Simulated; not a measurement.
Start from Sr in the fcc (Cu type) structure (space group Fm-3m, No. 225; a = 6.029 Å). Axes: x, y, z lie along the cube axes.

Computed with plane-wave PAW DFT at the PBE level (unnamed code 420 eV), without spin-orbit coupling.

For the base:

```
Property                        Result
-----------------------------  -------
Pressure                       0.0 GPa
Shortest interatomic distance  4.263 Å
```

The change: uniaxial strain ε_zz = −3.00 %, all other strain components held at zero, atoms relaxed at fixed cell.

What does the calculation give for the pressure, energy relative to the base and shortest interatomic distance after the change?

The pressure (mean of the normal stresses, compression positive) goes from zero to 0.4 GPa; the energy grows by 2.3 meV/atom; the shortest interatomic distance falls by 0.063 Å to 4.200 Å.

No phonon test of stability was made.
